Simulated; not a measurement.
As, element substitutions

Consider As in the A7 type structure (space group R-3m, No. 166; a = 3.7591 Å, c = 10.7349 Å (hexagonal axes); layered).

Each row replaces one element on all its sites; cell and atoms are relaxed.

Calculations: r2SCAN+rVV10 (PAW, no SOC), earlier PAW set.

Candidates:
(a) As → Ge
(b) As → Pb
(c) As → Bi
(d) As → In

Base values:

```
Quantity            Value
---------------  --------
Volume per atom  21.89 Å³
```

Order them by volume per atom, highest first.

(c) As → Bi (35.50 Å³), (b) As → Pb (32.29 Å³), (d) As → In (26.47 Å³), (a) As → Ge (19.05 Å³)

No phonon test of stability was made. As relaxed here, Ge is a hypothetical phase, not in the database extracts checked. For In in this form, whether it has been made was not checked. Ge (to Pm-3m), Pb and In changed shape or symmetry markedly on relaxing and may have left the parent's structure type. This is not the structure that Pb has at room temperature and ambient pressure. This is not the structure that In has at room temperature and ambient pressure.
